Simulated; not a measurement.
End structure of O on monolayer 1H MoS2, one in a 3x3 cell, started at the site 'top S':

Host crystal: monolayer 1H MoS2, with a band gap (PBE, scalar-relativistic without spin-orbit coupling).

```xyz
28
Lattice="9.5540 0.0000 0.0000 -4.7770 8.2740 0.0000 0.0000 0.0000 22.5000" Properties=species:S:1:pos:R:3 pbc="T T T"
Mo    -0.0299     1.8586    11.2360
Mo    -1.5850     4.6037    11.2473
Mo    -3.1847     7.3229    11.2361
Mo     3.2145     1.8586    11.2360
Mo     1.5923     4.5967    11.2500
Mo    -0.0024     7.3587    11.2505
Mo     6.3693     1.8329    11.2473
Mo     4.7696     4.6037    11.2473
Mo     3.1870     7.3587    11.2505
S      1.5923     0.9221    12.7184
S     -0.0020     3.6803    12.8151
S     -1.5932     6.4361    12.8154
S      4.7782     0.9238    12.8154
S      3.1867     3.6803    12.8151
S      1.5923     6.4379    12.8123
S      7.9604     0.9238    12.8154
S      6.3693     3.6801    12.8073
S      4.7779     6.4361    12.8154
S      1.5923     0.9220     9.7054
S      0.0005     3.6955     9.6756
S     -1.5786     6.4309     9.6758
S      4.7902     0.9138     9.6758
S      3.1842     3.6955     9.6756
S      1.5923     6.4382     9.6915
S      7.9484     0.9138     9.6758
S      6.3693     3.6800     9.6900
S      4.7633     6.4309     9.6758
O      1.5923     0.9222    14.2049
```

Set-up: 28 atoms; mesh 2x2x1; 0.01 eV smearing; dipole correction on; single point; on the structure that PBE left under its start's symmetry; spin-polarised, no spin-orbit, no U, no dispersion correction. The starting moment vanished. The program's check for a lower electronic state was not made. It is one chosen start, not shown to be the lowest state of the adsorbate.

A negative adsorption energy means that the adsorbate is more stable on the surface than in its reference.

### Question
What change of the step from the bottom to the top vacuum level, against the clean slab does HSE06, at the PBE geometry and the start's symmetry run with an electronic-structure code give?

### Answer
0.55 eV

### Question
What is the computed adsorption energy against ½ O2(g) at the same level (HSE06, at the PBE geometry and the start's symmetry)?

### Answer
-0.35 eV
